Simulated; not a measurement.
## Enthalpy of formation of HgSe (P3₂21, No. 154; structure not from a measured cell) at several levels of theory

No measured value is used here.

```csv
level (code),value (eV/atom)
LDA,-0.181
PBEsol,-0.192
PBE-D3(BJ),-0.180
PBE-D4,…
```

Task: Fill in the missing entries.

Result: 
- PBE-D4, value (eV/atom): -0.170

Density-functional levels without +SOC have no spin–orbit coupling, which shifts binding energies of heavy elements. LDA, PBEsol, PBE-D3(BJ), PBE-D4: an element's reference phase differs from the standard state of thermochemical tables. LDA, PBEsol, PBE-D3(BJ), PBE-D4: the relaxation could not lower the start's symmetry, so the cell can be a saddle point above a distorted one. Each level is taken at its own relaxed cell. The program's density-functional and Hartree–Fock values are scalar-relativistic unless marked +SOC, with PAW data made under PBE.
